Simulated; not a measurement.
A self-consistent single point of CdF₂ (I4mm, 3 atoms in the cell) with the unnamed code.

Computed with PBEsol, PAW files made with PBE (plane waves; the unnamed code).

The change in words: lattice scaled by 0.98; basis.ecutrho_ratio: default → 3. Reference geometry:
```
CdF2
1.0
    0.00000     2.68691     2.68691
    2.68691     0.00000     2.68691
    2.68691     2.68691     0.00000
Cd F
1 2
Direct
  0.00930   0.00930   0.99070
  0.25000   0.25000   0.25000
  0.75000   0.75000   0.75000
```

Reference input (self-consistent single point, DFT, PBEsol, plane waves, PAW files made with PBE): basis.ecutwfc = 420 eV; kpoints.mp_grid.grid = 8 8 8; hamiltonian.xc = pbesol; hamiltonian.pseudopotentials = {kind: paw} (the program's default PAW files); scf.occupations.method = fermi_dirac; scf.occupations.width = 0.02 eV. This run's input differs from it in these lines:

Unnamed-code input:
```diff
@@ -3,5 +3,5 @@
   lattice:
-    - [0.00000000, 2.68691500, 2.68691500]
-    - [2.68691500, 0.00000000, 2.68691500]
-    - [2.68691500, 2.68691500, 0.00000000]
+    - [0.00000000, 2.63317700, 2.63317700]
+    - [2.63317700, 0.00000000, 2.63317700]
+    - [2.63317700, 2.63317700, 0.00000000]
   atoms:
@@ -12,2 +12,3 @@
   ecutwfc: 420.0
+  ecutrho_ratio: 3
 kpoints:
```

Output, abridged:

```
SCF iter   1: F=—  HF=-9791.234580 eV  |F-HF|=—  |Δ(HF+E_count)|=         —  Δρ=2.26e-1  dr2=1.59e1  ethr=3.10e-3  ⟨swp⟩=5.1  Hψ=5495  notcnv=0
all-band conjugate gradients solve this SCF's bands
preconditioner: auto → none
SCF iter   2: F=—  HF=-9787.132937 eV  |F-HF|=—  |Δ(HF+E_count)|=    4.10e0  Δρ=1.37e-1  dr2=4.12e0  ethr=3.10e-3  ⟨swp⟩=3.9  Hψ=3606  notcnv=0
   [... lines left out ...]
SCF iter   5: F=—  HF=-9785.867138 eV  |F-HF|=—  |Δ(HF+E_count)|=   3.11e-3  Δρ=5.57e-4  dr2=7.55e-5  ethr=9.55e-6  ⟨swp⟩=2.0  Hψ=2419  notcnv=0
SCF iter   6: F=—  HF=-9785.867348 eV  |F-HF|=—  |Δ(HF+E_count)|=   2.10e-4  Δρ=3.31e-4  dr2=2.88e-5  ethr=2.22e-7  ⟨swp⟩=2.0  Hψ=2261  notcnv=0
SCF iter   7: F=—  HF=-9785.867340 eV  |F-HF|=—  |Δ(HF+E_count)|=   8.47e-6  Δρ=7.09e-5  dr2=1.38e-6  ethr=8.46e-8  ⟨swp⟩=2.3  Hψ=1951  notcnv=0
SCF iter   8: F=-9785.867339 eV  HF=-9785.867339 eV  |F-HF|=1.62e-8  |Δ(HF+E_count)|=   3.48e-7  Δρ=8.97e-6  dr2=2.42e-8  ethr=2.94e-10  ⟨swp⟩=5.2  Hψ=5648  notcnv=0
SCF 1 converged in 8 iterations: F = -9785.867339 eV  dr2 = 2.42e-8
Free energy (F): -9785.867339 eV
Internal energy: -9785.867339 eV  (E = F + TS)
E sigma→0 (E₀):  -9785.867339 eV
Fermi energy:    8.999184 eV
--- Forces (eV/Å), atoms counted from 1 ---
  atom   1  Cd    -0.00000000    -0.00000000    -0.34555784
  atom   2  F      0.00000000     0.00000000     0.17252885
  atom   3  F     -0.00000000    -0.00000000     0.17252885
--- Stress (GPa, compression-positive) ---
        8.634889       0.000000       0.000000
        0.000000       8.634889       0.000000
        0.000000       0.000000       8.477909
  P = ⅓ Tr σ = 8.5826 GPa (85.826 kbar)
  The stress holds the Pulay correction, which leaves out the density cutoff's part. Without it, at fixed plane waves, as pw.x and ABINIT print it …
settings of this run that can trade accuracy for cost: basis.ecutrho_ratio < 4. Do not mix this run's numbers with those of runs without the same settings …
```

The run converged in 8 iterations. Against the reference run the free energy rises by 21.2 meV/atom, the pressure goes from 0.76 to 8.58 GPa, the largest force goes from 0.251 to 0.346 eV/Å and the gap on the mesh goes from 2.958 to 3.167 eV. The full log also holds: “WARN basis.ecutrho_ratio = 3 (ecutrho = 1260 eV) is below the records' recommended cutoff”.

The starting cell has typed, rounded lattice constants, without a prior relaxation at this level. Its lattice was rescaled by up to half a per cent. The Cd atom was moved a little off its site in the fluorite structure on purpose, which lowers the symmetry to I4mm. For this run, on top of that: lattice scaled by 0.98. The unnamed code's pressure includes its estimate of the finite-basis (Pulay) stress. The density cutoff, not the plane-wave cutoff, lies below the one recommended for these files.
